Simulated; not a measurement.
Cd: energy against strain

Cd (hcp, P6_3/mmc, 20.956 Å³/atom at rest, c along z) under a strain ε along a direction in the basal plane (axis x), the other axes held. PBEsol in a plane-wave DFT program (PAW, default set), 420 eV, 22×22×11 Γ-centred mesh, Fermi-Dirac smearing 0.10 eV; ions are relaxed within the symmetry of each cell at strains of ±1.50 % and beyond, while at ±0.50 and ±1.00 % they sit at the ideal hcp fractional positions, so the fitted rows mix relaxed and unrelaxed ions.

Here s stands for strain and y for E less E0.

```
strain (%)  E less E0 (meV/atom)
----------  --------------------
-3.00                          ?
-1.50                       1.82
-1.00                       0.75
-0.50                       0.15
0.00                        0.00
0.50                        0.28
1.00                        0.95
1.50                        1.96
```

Fit y of the 7 rows that show it with a parabola. Least squares gives y = 0.006 + 0.0679·s + 0.8386·s². Residuals (row less fit): 0.029, -0.027, -0.032, -0.006, 0.030, 0.037, -0.035; standard error 0.039 (degrees of freedom: 4). Twice the quadratic coefficient over the volume, 2 × 0.8386 meV × 10⁴ × 0.1602 / 20.956 Å³, is the elastic constant C11 = 128 ± 3 GPa.

What does the fit predict for y at s = -3.00, and how far is the calculated value from it?

y = 0.006 + 0.0679 × (-3.0) + 0.8386 × (-3.0)² = 7.350 meV/atom. The calculation gives 8.01 meV/atom, 0.660 meV/atom above the prediction (8.2 % of the range of y in the table). The row lies outside the fitted rows, so this is an extrapolation. From the scatter of the fitted rows alone, a prediction at this place has a standard error of 0.150 meV/atom, so the miss is 4.4 times that.

One order more, fitted to all 13 runs of the series, follows each within 0.03, so the miss is the next term of a smooth law. In a metal these values are sensitive to mesh and smearing; energies are taken to zero smearing, stresses follow the free energy. Rows are the converged runs of the series near zero and its far end; series whose fitted rows scatter by over a few per cent of the range, as at a crossing or softening among them, aren't shown in this form. Most that stay on the fit to the last digits aren't either.
